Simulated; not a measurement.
# Effect of pressure 18 GPa on Ge2Sb2Te5

Start from Ge$_{2}$Sb$_{2}$Te$_{5}$ (space group P-3m1, No. 164; a = 4.234 Å, c = 17.436 Å) in the Petrov stacking, with the Ge layers next to the van der Waals gap. The Kooi stacking, with the Sb layers there, shares this space group and can differ in its gap.

One thing is altered: a hydrostatic pressure of 18 GPa.

Computed with PBE-D3(BJ), no SOC, earlier PAW set. k-mesh 13×13×3 (Γ-centred); smearing 0.05 eV (Fermi–Dirac).

| quantity | base | changed | shift |
|---|---|---|---|
| volume per atom | 30.08 Å³ | 22.60 Å³ | -7.485 Å³ |
| density | 6.30 g/cm³ | 8.38 g/cm³ | +2.086 g/cm³ |
| lattice parameter a | 4.234 Å | 3.708 Å | -0.5266 Å |
| c/a ratio | 4.118 | 4.608 | +0.490 |
| enthalpy H = E + PV relative to the base's energy | – | +2.85 eV/atom | – |
| band gap | zero | zero | – |

Cost of the whole job for the changed cell (relaxation, final SCF and bands): roughly 13 core-minutes.

With Sb and Te present, leaving out spin-orbit coupling can change the band edges. Load acts through the strain it causes; cell and atoms are relaxed under it. No phonon test of stability was made. No other phases or stackings were tried under pressure. All final runs are without spin polarisation. The program warned that a D3 coordination switch lies within reach, so dispersion energies are less smooth here. A zero or small gap of Ge2Sb2Te5 can be the functional's error rather than a property of the material.
